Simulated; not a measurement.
Partial pair distribution functions of a relaxed model of amorphous In$_{38}$O$_{57}$H, broadened by 0.06 Å; density 6.26 g/cm³. Method: PBE, scalar-relativistic without spin-orbit coupling (plane waves to 420 eV, PAW). The usual formal charges leave 1 electrons over, so the level spacing at the Fermi energy parts defect or band states and needn't be the band gap.

It comes from a first-principles melt-quench run, relaxed afterwards. It is a model cell: composition and starting density were chosen by hand, and all elements were melted together. No dispersion term was used. Its density started from a set value of 6.26 and ended at 6.26 g/cm³. The quench (nominally 200 K/ps over its main leg) was far faster than any real one, so the model tends to hold more defects than a real film. A cell of this size samples the disorder only roughly. The volume was held where the preparation left it, at a PBE pressure of -0.5 GPa (tension). Stress components on the final sampling reach 0.7 GPa.

```json
[
 {"r (Å)": "1.85", "g In-O": "0.00", "g In-In": "0.00", "g O-O": "0.00"},
 {"r (Å)": "1.95", "g In-O": "0.33", "g In-In": "0.00", "g O-O": "0.00"},
 {"r (Å)": "2.05", "g In-O": "4.12", "g In-In": "0.00", "g O-O": "0.00"},
 {"r (Å)": "2.15", "g In-O": "8.25", "g In-In": "0.00", "g O-O": "0.00"},
 {"r (Å)": "2.25", "g In-O": "5.41", "g In-In": "0.00", "g O-O": "0.00"},
 {"r (Å)": "2.35", "g In-O": "2.28", "g In-In": "0.00", "g O-O": "0.00"},
 {"r (Å)": "2.45", "g In-O": "0.81", "g In-In": "0.00", "g O-O": "0.00"},
 {"r (Å)": "2.55", "g In-O": "0.36", "g In-In": "0.00", "g O-O": "0.05"},
 {"r (Å)": "2.65", "g In-O": "0.08", "g In-In": "0.00", "g O-O": "0.51"},
 {"r (Å)": "2.75", "g In-O": "0.04", "g In-In": "0.00", "g O-O": "1.47"},
 {"r (Å)": "2.85", "g In-O": "0.03", "g In-In": "0.00", "g O-O": "2.55"},
 {"r (Å)": "2.95", "g In-O": "0.17", "g In-In": "0.06", "g O-O": "2.51"},
 {"r (Å)": "3.05", "g In-O": "0.21", "g In-In": "0.38", "g O-O": "2.18"},
 {"r (Å)": "3.15", "g In-O": "0.25", "g In-In": "1.34", "g O-O": "1.89"},
 {"r (Å)": "3.25", "g In-O": "0.27", "g In-In": "2.29", "g O-O": "2.24"},
 {"r (Å)": "3.35", "g In-O": "0.22", "g In-In": "2.88", "g O-O": "2.00"},
 {"r (Å)": "3.45", "g In-O": "0.28", "g In-In": "2.64", "g O-O": "1.42"},
 {"r (Å)": "3.55", "g In-O": "0.57", "g In-In": "2.24", "g O-O": "1.22"},
 {"r (Å)": "3.65", "g In-O": "0.77", "g In-In": "2.70", "g O-O": "1.19"},
 {"r (Å)": "3.75", "g In-O": "0.81", "g In-In": "2.60", "g O-O": "0.96"},
 {"r (Å)": "3.85", "g In-O": "0.95", "g In-In": "1.76", "g O-O": "0.80"},
 {"r (Å)": "3.95", "g In-O": "1.06", "g In-In": "1.26", "g O-O": "0.58"},
 {"r (Å)": "4.05", "g In-O": "0.99", "g In-In": "1.50", "g O-O": "0.51"},
 {"r (Å)": "4.15", "g In-O": "1.09", "g In-In": "1.06", "g O-O": "0.76"},
 {"r (Å)": "4.25", "g In-O": "1.18", "g In-In": "0.47", "g O-O": "0.82"},
 {"r (Å)": "4.35", "g In-O": "1.27", "g In-In": "0.50", "g O-O": "0.91"},
 {"r (Å)": "4.45", "g In-O": "1.33", "g In-In": "0.66", "g O-O": "0.85"},
 {"r (Å)": "4.55", "g In-O": "1.33", "g In-In": "0.52", "g O-O": "0.50"},
 {"r (Å)": "4.65", "g In-O": "1.25", "g In-In": "0.49", "g O-O": "0.50"},
 {"r (Å)": "4.75", "g In-O": "1.44", "g In-In": "0.44", "g O-O": "0.59"},
 {"r (Å)": "4.85", "g In-O": "1.46", "g In-In": "0.34", "g O-O": "0.57"},
 {"r (Å)": "4.95", "g In-O": "1.37", "g In-In": "0.31", "g O-O": "0.52"},
 {"r (Å)": "5.05", "g In-O": "1.33", "g In-In": "0.59", "g O-O": "0.62"},
 {"r (Å)": "5.15", "g In-O": "1.28", "g In-In": "0.65", "g O-O": "0.90"},
 {"r (Å)": "5.25", "g In-O": "1.28", "g In-In": "0.53", "g O-O": "1.09"},
 {"r (Å)": "5.35", "g In-O": "1.22", "g In-In": "0.53", "g O-O": "1.11"},
 {"r (Å)": "5.45", "g In-O": "0.98", "g In-In": "0.77", "g O-O": "1.20"},
 {"r (Å)": "5.55", "g In-O": "0.89", "g In-In": "0.89", "g O-O": "1.28"}
]
```

Within 2.70 Å each In has 5.34 O neighbours on average.
